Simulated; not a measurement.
# A self-consistent single point of Cr₂CdS₄ (Fd-3m, 14 atoms in the cell) with the unnamed code

Method: PBEsol, default PAW files made with PBE (plane waves; the unnamed code).

Input:

Unnamed-code input:
```yaml
crystal:
  lattice:
    - [0.000000, 5.108700, 5.108700]
    - [5.108700, 0.000000, 5.108700]
    - [5.108700, 5.108700, 0.000000]
  atoms:
    - { symbol: Cr, position: [0.625000, 0.625000, 0.625000], spin: 3.0 }
    - { symbol: Cr, position: [0.125000, 0.625000, 0.625000], spin: 3.0 }
    - { symbol: Cr, position: [0.625000, 0.625000, 0.125000], spin: 3.0 }
    - { symbol: Cr, position: [0.625000, 0.125000, 0.625000], spin: 3.0 }
    - { symbol: S, position: [0.389300, 0.389300, 0.389300] }
    - { symbol: S, position: [0.417900, 0.860700, 0.860700] }
    - { symbol: S, position: [0.389300, 0.389300, 0.832100] }
    - { symbol: S, position: [0.860700, 0.417900, 0.860700] }
    - { symbol: S, position: [0.832100, 0.389300, 0.389300] }
    - { symbol: S, position: [0.860700, 0.860700, 0.860700] }
    - { symbol: S, position: [0.389300, 0.832100, 0.389300] }
    - { symbol: S, position: [0.860700, 0.860700, 0.417900] }
    - { symbol: Cd, position: [0.000000, 0.000000, 0.000000] }
    - { symbol: Cd, position: [0.250000, 0.250000, 0.250000] }
kpoints:
  mp_grid: { grid: [3, 3, 3] }
hamiltonian:
  xc: pbesol
  pseudopotentials: { kind: paw }
magnetization:
  spin_polarized: true
scf:
  occupations: { method: gaussian, width: 0.02 Ry }
output:
  forces: true
  eigenvalues: true
  stress: true
```

Output (repeated stretches shortened):

```
WARN basis.ecutwfc = 420 eV, the default
WARN dft: RAYON_NUM_THREADS=1 ignored (pool sized by the plan → 1); use --threads N
Pseudopotentials: kind: paw
Pseudopotential: Cr, paw, valence charge 14
Pseudopotential: S, paw, valence charge 6
Pseudopotential: Cd, paw, valence charge 20
Crystal: 14 atoms, lattice volume = 266.662 Å³
Basis set: ecut = 420 eV, 5161 PW (Γ), exchange–correlation on 100×100×100 points (8 copies of the dense FFT grid, shifted against one another)
Bands: 94, of which v1, the nominal top of the filled ones, is band 72 counted from 1 (71 counted from 0)
Symmetry: 48 space group operations
Space group: Fd-3m (ITA 227), of the structure as read, at distance tolerance 6.4e-5 Å
Magnetic group: BNS 227.128 (UNI 1630), of the structure as read, at distance tolerance 6.4e-5 Å
k-points: 4 of 27
PAW frozen core: Cr, regenerated for the run's functional, and the local potential with it
PAW frozen core: S, regenerated for the run's functional, and the local potential with it
PAW frozen core: Cd, regenerated for the run's functional, and the local potential with it
Initial density: superposition of atomic densities (chi_scale 0.1, normalization cell, long waves kept (reshape's long-wave potential 0.03 eV rms))
Starting moments: Σ|m| = 12 μB on 4 of 14 sites
Initial wavefunctions: pseudopotential atomic-orbital guess
Eigensolver: davidson
Functional: x = pbesol(κ = 0.804, μ = 0.12345679012345678), c = pbesol(β = 0.046)
SCF iter   1: F=—  HF=-36855.246927 eV  |F-HF|=—  |Δ(HF+E_count)|=         —  Δρ=3.35e-2 (↑2.95e-2 ↓3.35e-2)  dr2=6.46e0  dr2_m=7.00e-1  M=11.898 μB ∫|m|=12.651 μB  β_m=0.30  ethr=3.10e-3  ⟨swp⟩=6.9  Hψ=2794  notcnv=0
Mixer restart at iter 1: flushing history
all-band conjugate gradients solve this SCF's bands
preconditioner: auto → Resta (q_TF=auto, 2.462 Å⁻¹)
spin=Collinear: Resta preconditioning applied to the charge; magnetization (m = ρ↑ − ρ↓) channel mixes plain (no charge-response kernel on spin).
SCF iter   2: F=—  HF=-36854.298913 eV  |F-HF|=—  |Δ(HF+E_count)|=   9.48e-1  Δρ=2.24e-2 (↑2.00e-2 ↓2.24e-2)  dr2=1.90e0  dr2_m=5.84e-1  M=11.935 μB ∫|m|=12.931 μB  β_m=0.49  ethr=3.10e-3  ⟨swp⟩=2.0  Hψ=1018  notcnv=0  defer=72
SCF iter   3: F=—  HF=-36853.803999 eV  |F-HF|=—  |Δ(HF+E_count)|=   4.95e-1  Δρ=8.67e-3 (↑7.56e-3 ↓8.67e-3)  dr2=2.93e-1  dr2_m=8.88e-2  M=11.950 μB ∫|m|=13.153 μB  β_m=0.59  ethr=1.32e-3  ⟨swp⟩=2.1  Hψ=1036  notcnv=0  defer=81
SCF iter   4: F=—  HF=-36853.752171 eV  |F-HF|=—  |Δ(HF+E_count)|=         —  Δρ=1.33e-3 (↑1.33e-3 ↓1.14e-3)  dr2=1.74e-2  dr2_m=9.44e-4  M=11.959 μB ∫|m|=13.297 μB  β_m=0.59  ethr=2.04e-4  ⟨swp⟩=2.0  Hψ=1042  notcnv=0  defer=80
Mixer restart at iter 4: flushing history
SCF iter   5: F=—  HF=-36853.759578 eV  |F-HF|=—  |Δ(HF+E_count)|=   7.41e-3  Δρ=7.66e-4 (↑7.66e-4 ↓6.36e-4)  dr2=7.70e-3  dr2_m=1.58e-4  M=11.957 μB ∫|m|=13.300 μB  β_m=0.80  ethr=1.21e-5  ⟨swp⟩=1.0  Hψ=752  notcnv=0  defer=80
SCF iter   6: F=—  HF=-36853.765260 eV  |F-HF|=—  |Δ(HF+E_count)|=   5.68e-3  Δρ=3.22e-4 (↑3.22e-4 ↓1.70e-4)  dr2=5.46e-4  dr2_m=6.23e-5  M=11.955 μB ∫|m|=13.295 μB  β_m=0.90  ethr=5.35e-6  ⟨swp⟩=2.0  Hψ=990  notcnv=0  defer=80
SCF iter   7: F=—  HF=-36853.765638 eV  |F-HF|=—  |Δ(HF+E_count)|=   3.78e-4  Δρ=1.92e-4 (↑1.92e-4 ↓9.17e-5)  dr2=2.03e-4  dr2_m=1.19e-5  M=11.955 μB ∫|m|=13.298 μB  β_m=0.79  ethr=3.79e-7  ⟨swp⟩=2.0  Hψ=1234  notcnv=0  defer=80
SCF iter   8: F=—  HF=-36853.765636 eV  |F-HF|=—  |Δ(HF+E_count)|=   2.04e-6  Δρ=1.25e-4 (↑1.25e-4 ↓5.59e-5)  dr2=8.93e-5  dr2_m=3.25e-6  M=11.955 μB ∫|m|=13.294 μB  β_m=0.87  ethr=1.41e-7  ⟨swp⟩=2.0  Hψ=1278  notcnv=0  defer=80
SCF iter   9: F=—  HF=-36853.765683 eV  |F-HF|=—  |Δ(HF+E_count)|=   4.69e-5  Δρ=3.45e-5 (↑3.45e-5 ↓3.22e-5)  dr2=9.27e-6  dr2_m=2.88e-8  M=11.955 μB ∫|m|=13.296 μB  β_m=0.76  ethr=6.20e-8  ⟨swp⟩=3.0  Hψ=1387  notcnv=0  defer=80
SCF iter  10: F=—  HF=-36853.765683 eV  |F-HF|=—  |Δ(HF+E_count)|=   2.48e-7  Δρ=7.47e-6 (↑7.47e-6 ↓5.32e-6)  dr2=3.44e-7  dr2_m=2.34e-8  M=11.955 μB ∫|m|=13.296 μB  β_m=0.88  ethr=6.44e-9  ⟨swp⟩=2.0  Hψ=1254  notcnv=0  defer=80
SCF iter  11: F=—  HF=-36853.765683 eV  |F-HF|=—  |Δ(HF+E_count)|=   5.60e-7  Δρ=2.64e-6 (↑2.64e-6 ↓1.71e-6)  dr2=4.91e-8  dr2_m=1.60e-9  M=11.955 μB ∫|m|=13.296 μB  β_m=0.94  ethr=2.39e-10  ⟨swp⟩=2.0  Hψ=1122  notcnv=0  defer=80
SCF iter  12: F=-36853.765683 eV  HF=-36853.765683 eV  |F-HF|=3.06e-10  |Δ(HF+E_count)|=   6.29e-8  Δρ=5.14e-7 (↑5.14e-7 ↓3.44e-7)  dr2=2.49e-9  dr2_m=4.35e-11  M=11.955 μB ∫|m|=13.296 μB  ethr=3.41e-11  ⟨swp⟩=8.6  Hψ=3029  notcnv=0
SCF 1 converged in 12 iterations: F = -36853.765683 eV  dr2 = 2.49e-9
SCF converged after 12 iterations
Magnetization: 11.9549 μB (77.9775 up, 66.0225 down)
Absolute magnetization: 13.2999 μB (∫|ρ↑−ρ↓|, with the PAW one-centre terms)
Spin contamination: 0.2560 ħ² per cell (⟨S²⟩ above its minimum at these occupations)
Per-site moments (μB) at R_I (Å): [(2.7035729967548336, 0.9970493764776639), (2.7035729967548336, 0.9970493764776638), (2.703572996754836, 0.9970493764776638), (2.7035729967548363, 0.9970493764776638), (-0.056424630545150255, 0.9970493764776639), [...]
Free energy (F): -36853.765683 eV
Harris-Foulkes:  -36853.765683 eV  (|F-HF|=3.06e-10)
Internal energy: -36853.752142 eV  (E = F + TS)
E sigma→0 (E₀):  -36853.758912 eV
Entropy (-TS):   -0.013542 eV (-0.967 meV/atom)
Fermi energy:    9.063454 eV
--- Per-component energies (eV) ---
  E_band       = -2023.071797
  E_kinetic    = 3228.673693
  E_local      = -16190.358155  (includes V_loc(G=0)·N_el)
  E_nonlocal   = 631.847316
  E_hartree    = 7116.459597
  E_xc         = -1670.615485
  E_vxc        = -1846.390913  (∫ρ·V_xc dr)
  E_paw        = -17376.074733  (= ΣΔE_a)
  E_vpaw       = -2079.769852  (= ΣTr[D̂ρ^β])
  E_aug_tail   = 0.001557  (compensation charges beyond the density's cutoff)
  E_ewald      = -12595.505444
  E_core_change = 1.819512  (= ΣΔE_core)
  E_smearing   = -0.013542  (= −TS)
  E_closure    = 0.000000  (closes the sum)
  Σ components = -36853.765683   (vs F -36853.765683, Δ=0.00e0)
--- Forces (eV/Å), atoms counted from 1 ---
  atom   1  Cr     0.00000000    -0.00000000     0.00000000
  atom   2  Cr     0.00000000    -0.00000000    -0.00000000
  atom   3  Cr     0.00000000    -0.00000000     0.00000000
  atom   4  Cr     0.00000000    -0.00000000     0.00000000
  atom   5  S      0.31294944     0.31294944     0.31294944
  atom   6  S     -0.31294944     0.31294944     0.31294944
  atom   7  S     -0.31294944    -0.31294944     0.31294944
  atom   8  S      0.31294944    -0.31294944     0.31294944
  atom   9  S      0.31294944    -0.31294944    -0.31294944
  atom  10  S     -0.31294944    -0.31294944    -0.31294944
  atom  11  S     -0.31294944     0.31294944    -0.31294944
  atom  12  S      0.31294944     0.31294944    -0.31294944
  atom  13  Cd     0.00000000     0.00000000     0.00000000
  atom  14  Cd     0.00000000    -0.00000000     0.00000000
  max |Σ_I F_I| component: 2.17e-16 eV/Å
--- Stress (GPa, compression-positive) ---
       -2.228020      -0.000000      -0.000000
        0.000000      -2.228020       0.000000
        0.000000      -0.000000      -2.228020
  P = ⅓ Tr σ = -2.2280 GPa (-22.280 kbar)
  The stress holds the Pulay correction. Without it, at fixed plane waves, as pw.x and ABINIT print it: P = -2.2593 GPa
--- Band table (eV; the first three rows and the last of 8) ---
  k-point 0 ↑: bands = ["-93.3233", "-93.3233", "-63.6510", "-63.6498", "-63.6498", "-63.6498", "-54.4243", "-54.4243", "-54.4243", "-54.4242", "-54.4242", "-54.4242", "-35.1435", "-35.1263", "-35.1263", "-35.1263", "-35.1106", "-35.1106", [...]
  k-point 1 ↑: bands = ["-93.3233", "-93.3233", "-63.6508", "-63.6500", "-63.6498", "-63.6498", "-54.4243", "-54.4243", "-54.4243", "-54.4243", "-54.4242", "-54.4242", "-35.1403", "-35.1280", "-35.1256", "-35.1256", "-35.1100", "-35.1100", [...]
  k-point 2 ↑: bands = ["-93.3233", "-93.3233", "-63.6507", "-63.6501", "-63.6498", "-63.6498", "-54.4243", "-54.4243", "-54.4243", "-54.4243", "-54.4242", "-54.4242", "-35.1387", "-35.1299", "-35.1250", "-35.1250", "-35.1106", "-35.1097", [...]
  k-point 3 ↓: bands = ["-93.3234", "-93.3234", "-60.7147", "-60.7143", "-60.7138", "-60.7138", "-54.4237", "-54.4237", "-54.4237", "-54.4237", "-54.4237", "-54.4237", "-32.2511", "-32.2451", "-32.2367", "-32.2362", "-32.2170", "-32.2161", [...]
```

The run converged in 12 iterations.

The starting cell comes from a database of published, mostly measured structures (it also holds non-ambient and calculated ones), without a prior relaxation at this level. The magnetic order is the one reached from the typed start; others were not searched systematically. The unnamed code's pressure includes its estimate of the finite-basis (Pulay) stress.
